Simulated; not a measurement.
CH3 on the 1x1 (111) surface of fcc Cu, one in a 2x2 cell: adsorption energies (eV for each) against CH4(g) − ½ H2(g) (plane waves, PAW). Structures relaxed with PBE; the other functionals are single points on them, with slab and gas at the same level. No dispersion, zero-point or thermal terms. Rows are starts at which the adsorbate stayed.

Set-up: 20 atoms, 6.2 Å thick at the start under the adsorbate (thin: gaps and levels are the slab's own); mesh 6x6x1; 0.1 eV smearing; dipole correction on; 8 atoms held, the rest relaxed; each run with such symmetry as its start has; spin-polarised, no spin-orbit, no U, no dispersion correction.

```json
[
 {"site": "top Cu", "PBE": "1.24", "RPBE": "___"},
 {"site": "hollow Cu-Cu-Cu over Cu at depth 2.1 Å", "PBE": "1.16", "RPBE": "___"},
 {"site": "hollow Cu-Cu-Cu over Cu at depth 4.1 Å", "PBE": "1.15", "RPBE": "___"}
]
```

**Question.** Fill in the missing entries.

**Answer.** 
- top Cu, RPBE: 1.37
- hollow Cu-Cu-Cu over Cu at depth 2.1 Å, RPBE: 1.42
- hollow Cu-Cu-Cu over Cu at depth 4.1 Å, RPBE: 1.41

RPBE moves the energies by 0.21 eV on average against PBE and the two lowest sites lie within 0.02 eV at one of the levels.

The program is an electronic-structure code.
